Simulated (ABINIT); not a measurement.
## A short convergence ladder for TiN (Fm-3m, 2 atoms in the cell)

```xyz
2
Lattice="0.0000 2.1306 2.1306 2.1306 0.0000 2.1306 2.1306 2.1306 0.0000" Properties=species:S:1:pos:R:3 pbc="T T T"
Ti     0.0000     0.0000     0.0000
N      2.1306     2.1306     2.1306
```

Base method: PBEsol, PAW (JTH v2.0 PBE PAW, files made for PBE) (plane waves; ABINIT).

Base settings: pseudos = [Ti.GGA_PBE-JTH.xml, N.GGA_PBE-JTH.xml]; ecut = 816 eV; pawecutdg = 1633 eV; pawxcdev = 0; ixc = -116133; occopt = 3; tsmear = 0.1 eV; ngkpt = 7 7 7; nshiftk = 1; shiftk = 0 0 0.

**The force threshold of a relaxation**

On TiN (I4mm, 2 atoms in the cell): one atom moved by 0.15 angstrom.

In this ladder: ionmov = 2; ntime = 40.

The mesh stays at the base's, so the ladder's end is converged at best in this setting alone.

Only quantities that move along the ladder and can be compared are tabulated.

| tolmxf | largest force left (eV/Å) | relaxation steps |
|---|---|---|
| 0.00389 Ha/bohr | 0.0094 | 3 |
| 0.00194 Ha/bohr | 0.0094 | 3 |
| 0.000972 Ha/bohr | 0.0094 | 3 |
| 0.000583 Ha/bohr | 0.0094 | 3 |
| 0.000389 Ha/bohr | 0.0094 | 3 |
| 0.000194 Ha/bohr | 0.0094 | 3 |
| 9.72e-05 Ha/bohr | 0.0007 | 4 |
| 3.89e-05 Ha/bohr | 0.0007 | 4 |
| 1.94e-05 Ha/bohr | 0.0007 | 4 |

Coarsest tolmxf that holds the largest force left within 0.005 eV/Å of the last step, with all finer ones: 9.72e-05 Ha/bohr; the step before is off by 0.0087 eV/Å.

On the base run: the starting cell has typed, rounded lattice constants, without a prior relaxation at this level. Its lattice was rescaled by up to half a per cent. Spin polarisation is off; with an odd number of electrons in the cell that forces a metal, and a magnetic state may lie lower. The potentials were made for another functional than the one used. In the base run, with a pressure of about -10 GPa the cell is away from its equilibrium volume at this level.
